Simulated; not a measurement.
Output of an unnamed-code run (abridged):

```
WARN dft: RAYON_NUM_THREADS=1 ignored (pool sized by the plan → 1); use --threads N
Pseudopotentials: kind: paw
Pseudopotential: Mg, paw, valence charge 10
Pseudopotential: F, paw, valence charge 7
Crystal: 6 atoms, lattice volume = 69.022 Å³
Basis set: ecut = 420 eV, 1367 PW (Γ)
Bands: 30, of which v1, the nominal top of the filled ones, is band 24 counted from 1 (23 counted from 0)
Symmetry: 8 space group operations
Space group: Pnnm (ITA 58), of the structure as read, at distance tolerance 4.1e-5 Å
k-points: 45 of 200
PAW frozen core: Mg, regenerated for the run's functional, and the local potential with it
PAW frozen core: F, regenerated for the run's functional, and the local potential with it
Initial density: superposition of atomic densities (neutral atoms: chi_scale 0, normalization atom), corrected by the library's trained network
Initial wavefunctions: pseudopotential atomic-orbital guess
Eigensolver: davidson
Functional: x = slater, c = lda
SCF iter   1: F=—  HF=-6988.529776 eV  |F-HF|=—  |Δ(HF+E_count)|=         —  Δρ=2.09e-2  dr2=2.08e-1  ethr=1.77e-3  ⟨swp⟩=5.9  Hψ=6127  notcnv=0  defer=1
all-band conjugate gradients solve this SCF's bands
preconditioner: auto → Resta (q_TF=auto, 2.568 Å⁻¹)
SCF iter   2: F=—  HF=-6988.461249 eV  |F-HF|=—  |Δ(HF+E_count)|=   6.85e-2  Δρ=5.11e-3  dr2=4.91e-3  ethr=4.34e-4  ⟨swp⟩=2.1  Hψ=2451  notcnv=0  defer=86
SCF iter   3: F=—  HF=-6988.458965 eV  |F-HF|=—  |Δ(HF+E_count)|=   2.28e-3  Δρ=1.98e-3  dr2=1.53e-3  ethr=1.02e-5  ⟨swp⟩=2.0  Hψ=2244  notcnv=0  defer=86
SCF iter   4: F=—  HF=-6988.458485 eV  |F-HF|=—  |Δ(HF+E_count)|=   4.80e-4  Δρ=6.52e-4  dr2=1.53e-4  ethr=3.19e-6  ⟨swp⟩=1.0  Hψ=1264  notcnv=0  defer=86
SCF iter   5: F=—  HF=-6988.458433 eV  |F-HF|=—  |Δ(HF+E_count)|=   5.18e-5  Δρ=9.46e-5  dr2=3.30e-6  ethr=3.20e-7  ⟨swp⟩=2.0  Hψ=2228  notcnv=0  defer=86
SCF iter   6: F=—  HF=-6988.458433 eV  |F-HF|=—  |Δ(HF+E_count)|=   7.18e-8  Δρ=7.23e-6  dr2=3.00e-8  ethr=2.08e-10  ⟨swp⟩=7.2  Hψ=6697  notcnv=0
SCF iter   7: F=-6988.458433 eV  HF=-6988.458433 eV  |F-HF|=8.73e-11  |Δ(HF+E_count)|=   7.31e-9  Δρ=9.28e-7  dr2=7.37e-10  ethr=6.25e-11  ⟨swp⟩=2.0  Hψ=4511  notcnv=0
SCF 1 converged in 7 iterations: F = -6988.458433 eV  dr2 = 7.37e-10
SCF converged after 7 iterations
Free energy (F): -6988.458433 eV
Harris-Foulkes:  -6988.458433 eV  (|F-HF|=8.73e-11)
Internal energy: -6988.458433 eV  (E = F + TS)
E sigma→0 (E₀):  -6988.458433 eV
Fermi energy:    4.719723 eV
--- Per-component energies (eV) ---
  E_band       = -855.803344
  E_kinetic    = 976.819583
  E_local      = -5387.695722  (includes V_loc(G=0)·N_el)
  E_nonlocal   = 494.249445
  E_hartree    = 1933.897757
  E_xc         = -371.007494
  E_vxc        = -480.666850  (∫ρ·V_xc dr)
  E_paw        = -1293.308466  (= ΣΔE_a)
  E_vpaw       = -326.312889  (= ΣTr[D̂ρ^β])
  E_aug_tail   = 0.008320  (compensation charges beyond the density's cutoff)
  E_ewald      = -3342.175821
  E_core_change = 0.753966  (= ΣΔE_core)
  E_smearing   = -0.000000  (= −TS)
  E_closure    = -0.000000  (closes the sum)
  Σ components = -6988.458433   (vs F -6988.458433, Δ=0.00e0)
--- Forces (eV/Å), atoms counted from 1 ---
  atom   1  Mg     0.00000000     0.00000000     0.00000000
  atom   2  Mg    -0.00000000     0.00000000     0.00000000
  atom   3  F      0.17213035    -0.01770258     0.00000000
  atom   4  F     -0.17213035     0.01770258     0.00000000
  atom   5  F      0.17213035     0.01770258     0.00000000
  atom   6  F     -0.17213035    -0.01770258     0.00000000
  max |Σ_I F_I| component: 3.47e-18 eV/Å
--- Stress (GPa, compression-positive) ---
       -9.085201       0.000000       0.000000
        0.000000      -9.243772       0.000000
        0.000000       0.000000     -10.048573
  P = ⅓ Tr σ = -9.4592 GPa (-94.592 kbar)
  The stress holds the Pulay correction. Without it, at fixed plane waves, as pw.x and ABINIT print it: P = -10.3960 GPa
--- Band table (eV; the first three rows and the last of 45) ---
  k-point 0: bands = ["-68.7167", "-68.7160", "-36.1680", "-36.1676", "-36.1466", "-36.1463", "-36.1446", "-36.1418", "-18.6650", "-17.9052", "-17.8830", "-17.8392", "-2.4245", "-0.8515", "-0.6760", "-0.3261", "-0.3090", "-0.2865", "0.3310", [...]
  k-point 1: bands = ["-68.7164", "-68.7158", "-36.1666", "-36.1662", "-36.1498", "-36.1473", "-36.1465", "-36.1462", "-18.6115", "-17.8955", "-17.8749", "-17.8453", "-2.3294", "-0.7558", "-0.6250", "-0.4510", "-0.3396", "-0.2803", "0.2032", [...]
  k-point 2: bands = ["-68.7157", "-68.7152", "-36.1633", "-36.1628", "-36.1623", "-36.1604", "-36.1463", "-36.1459", "-18.4670", "-17.8744", "-17.8715", "-17.8556", "-2.0702", "-0.7758", "-0.5332", "-0.5228", "-0.4573", "-0.2280", "-0.1018", [...]
  k-point 44: bands = ["-68.7145", "-68.7145", "-36.1798", "-36.1795", "-36.1578", "-36.1578", "-36.1464", "-36.1460", "-18.0390", "-18.0284", "-17.8869", "-17.8758", "-2.0771", "-2.0259", "-1.3265", "-1.3228", "-0.2351", "0.0559", "0.1411", [...]
```

The structure:

```xyz
6
Lattice="4.6672 0.0000 0.0000 0.0000 4.7586 0.0000 0.0000 0.0000 3.1078" Properties=species:S:1:pos:R:3 pbc="T T T"
Mg     2.3336     2.3793     1.5539
Mg     0.0000     0.0000     0.0000
F      3.6676     0.8557     1.5539
F      0.9996     3.9029     1.5539
F      1.3340     1.5236     0.0000
F      3.3332     3.2350     0.0000
```

Question: Write an input that gives this output.

Answer: Other spellings and defaults could give the same log, and not every line can be read from it. The input that was run (DFT, LDA (PW92), plane waves, default PAW files made with PBE):

Unnamed-code input:
```yaml
crystal:
  lattice:
    - [4.66720000, 0.00000000, 0.00000000]
    - [0.00000000, 4.75862500, 0.00000000]
    - [0.00000000, 0.00000000, 3.10779200]
  atoms:
    - { symbol: Mg, position_ang: [2.33360000, 2.37931250, 1.55389600] }
    - { symbol: Mg, position_ang: [0.00000000, 0.00000000, 0.00000000] }
    - { symbol: F, position_ang: [3.66762578, 0.85569595, 1.55389600] }
    - { symbol: F, position_ang: [0.99957422, 3.90292905, 1.55389600] }
    - { symbol: F, position_ang: [1.33402578, 1.52361655, 0.00000000] }
    - { symbol: F, position_ang: [3.33317422, 3.23500845, 0.00000000] }
basis:
  ecutwfc: 420.0 eV
kpoints:
  mp_grid: { grid: [5, 5, 8] }
hamiltonian:
  xc: lda
  pseudopotentials: { kind: paw }
scf:
  occupations: { method: fermi_dirac, width: 0.05 eV }
output:
  forces: true
  eigenvalues: true
  stress: true
```

The starting cell comes from a database of computed structures (which also holds hypothetical and non-ambient phases and stackings), without a prior relaxation at this level. Its lattice was rescaled by up to half a per cent. With a pressure of about -9 GPa the cell is away from its equilibrium volume at this level. The unnamed code's pressure includes its estimate of the finite-basis (Pulay) stress. Without the estimate this run gives -10.40 GPa.

The unnamed code is a quantum-chemistry and plane-wave program.
